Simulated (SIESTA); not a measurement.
```xyz
5
Lattice="-2.1751 2.1751 3.9849 2.1751 -2.1751 3.9849 2.1751 2.1751 -3.9849" Properties=species:S:1:pos:R:3 pbc="T T T"
Pb     0.0000     0.0000     0.0000
F      0.0000     0.0000     5.9627
F      0.0000     0.0000     2.0072
F      0.0000     2.1751     0.0000
F      2.1751     0.0000     0.0000
```

Method of the run: GGA PBEsol, numerical atomic orbitals DZP, PseudoDojo PBEsol standard norm-conserving potentials (rewritten from UPF to PSML) run with SIESTA.

The set-up and first iterations of a SIESTA log for PbF4 (I4/mmm, 5 atoms in the cell):

```
reinit: Reading from file input.fdf

reinit: System Name: PbF4
reinit: System Label: PbF4

coor:   Atomic-coordinates input format  =     Cartesian coordinates
coor:                                          (in Angstroms)

siesta: Atomic coordinates (Bohr) and species
siesta:      0.00000   0.00000   0.00000  1        1
siesta:      0.00000  -0.00000  11.26779  2        2
siesta:      0.00000  -0.00000   3.79308  2        3
siesta:      0.00000   4.11032   0.00000  2        4
siesta:      4.11032   0.00000   0.00000  2        5

siesta: System type = bulk

initatomlists: Number of atoms, orbitals, and projectors:      5    70    78

siesta: ******************** Simulation parameters ****************************
redata: Spin configuration                          = none
redata: Time-Reversal Symmetry                      = T
redata: Number of Atomic Species                    =        2
   [... lines left out ...]
diag: Use parallel 2D distribution                  =   F
diag: Parallel block-size                           = 64
diag: Parallel distribution                         =     1 x     1
diag: Used triangular part                          = Lower
diag: Absolute tolerance                            =  0.100E-15
diag: Orthogonalization factor                      =  0.100E-05
diag: Memory factor                                 =  1.0000

superc: Internal auxiliary supercell:     5 x     5 x     7  =     175
superc: Number of atoms, orbitals, and projectors:    875  12250  13650

                        Begin CG opt. move =      0

superc: Internal auxiliary supercell:     5 x     5 x     7  =     175
superc: Number of atoms, orbitals, and projectors:    875  12250  13650

outcell: Unit cell vectors (Ang):
       -2.175087    2.175087    3.984936
        2.175087   -2.175087    3.984936
        2.175087    2.175087   -3.984936

outcell: Cell vector modules (Ang)   :    5.034056    5.034056    5.034056
outcell: Cell angles (23,13,12) (deg):    128.8014    128.8014     75.3303
outcell: Cell volume (Ang**3)        :     75.4110
new_DM -- step:     1
Initializing Density Matrix...

Attempting to read DM from file... Failed...
DM filled with atomic data:

InitMesh: MESH = 50 x 50 x 40 = 100000
InitMesh: Mesh cutoff (required, used) =   350.000   357.055 Ry

stepf: Fermi-Dirac step function
        iscf     Eharris(eV)        E_KS(eV)     FreeEng(eV)     dDmax    Ef(eV) dHmax(eV)
   scf:    1    -4566.073423    -4566.267474    -4566.267474  1.380624 -7.235986  8.008257
   scf:    2    -4568.897308    -4567.735241    -4567.735241  0.125913 -7.118162  5.132583
   scf:    3    -4568.611736    -4568.290670    -4568.290670  0.131064 -7.112613  1.946124
   scf:    4    -4568.397610    -4568.358304    -4568.358304  0.048449 -7.307222  0.447297
   scf:    5    -4568.144170    -4568.296051    -4568.296051  0.055704 -7.482249  1.194757
```

The run relaxes atoms and cell by conjugate gradients, in at most 40 steps, to forces below 0.02 eV/Å and stresses within 0.05 GPa.

**Question.** Will this run converge, and how will it end?

**Answer.** The first SCF cycle converges, but the relaxation ended unconverged: it used up its 40 steps with a largest force of 0.034 eV/Å, still above the 0.02 eV/Å asked for. It gives no final result for the task that was set. The log goes on:

```
   [... 2 lines left out ...]
   scf:    8    -4568.368301    -4568.368065    -4568.368065  0.001896 -7.397602  0.025164
   scf:    9    -4568.368112    -4568.368101    -4568.368101  0.000964 -7.398313  0.001142
   scf:   10    -4568.368101    -4568.368101    -4568.368101  0.000071 -7.398562  0.001326
   scf:   11    -4568.368101    -4568.368101    -4568.368101  0.000046 -7.398398  0.000060
SCF Convergence by DM+H criterion
max |DM_out - DM_in|         :     0.0000462444
max |H_out - H_in|      (eV) :     0.0000598368
SCF cycle converged after 11 iterations

Using DM_out to compute the final energy and forces

siesta: E_KS(eV) =            -4568.3681

siesta: E_KS - E_eggbox =     -4568.3681

siesta: Atomic forces (eV/Ang):
     1    0.000000   -0.000000   -0.000000
     2    0.000579    0.000579    0.086885
     3   -0.000579   -0.000579   -0.086885
     4    0.000000   -0.000000    0.000000
     5    0.000000   -0.000000    0.000000
   Tot    0.000000   -0.000000    0.000000
   Max    0.086885
   Res    0.031727    sqrt( Sum f_i^2 / 3N )
   Max    0.086885    constrained

Stress tensor Voigt[x,y,z,yz,xz,xy] (kbar):       24.22       24.22       26.59        0.20        0.20        0.06
(Free)E + p*V (eV/cell)    -4569.5451
Target enthalpy (eV/cell)    -4568.3681

siesta: Stress tensor (static) (eV/Ang**3):
   [... lines left out ...]
siesta: Pressure (static):        -25.00749616  kBar
siesta: Pressure (total):        -25.00749616  kBar
No target stress found, assuming hydrostatic MD.TargetPressure.
Target stress (kBar)
outcell: Cell volume (Ang**3)        :     70.0396
        iscf     Eharris(eV)        E_KS(eV)     FreeEng(eV)     dDmax    Ef(eV) dHmax(eV)
siesta: Pressure (static):         -0.25031588  kBar
siesta: Pressure (total):         -0.25031588  kBar
outcell: Cell volume (Ang**3)        :     70.0396
siesta: FreeEng =     -4568.407694
   [... lines left out ...]
              0.000   0.004   0.005   0.004   0.001
   3  7.156   1.844   0.047   1.904   1.509   1.904  -0.032  -0.003  -0.032
   [... 5 lines left out ...]

mulliken: Qtot =       42.000

Mulliken Atomic Populations:
Atom #   charge [q] valence [e]  Species
     1     0.735923   13.264077  Pb
     2    -0.155257    7.155257  F
     3    -0.155574    7.155574  F
     4    -0.212546    7.212546  F
     5    -0.212546    7.212546  F
 Total    -0.000000
```

The starting cell comes from a database of computed structures (which also holds hypothetical and non-ambient phases and stackings), without a prior relaxation at this level. Its lattice was rescaled by a random factor within 2.5 % of one. Values carry the incompleteness of an atom-centred basis.

The run was DFT, GGA PBEsol, numerical atomic orbitals DZP, PseudoDojo PBEsol standard norm-conserving potentials (rewritten from UPF to PSML). Main settings of its input:

- XC.functional = GGA
- XC.authors = PBEsol
- potentials = PseudoDojo PBEsol standard
- PAO.BasisSize = DZP
- PAO.EnergyShift = 0.01 Ry
- MeshCutoff = 350 Ry
- kgrid.MonkhorstPack = 6 6 6
- OccupationFunction = FD
- ElectronicTemperature = 10 K
- MaxSCFIterations = 150
- SCF.Mixer.Method = Pulay
- SCF.Mixer.Weight = 0.2
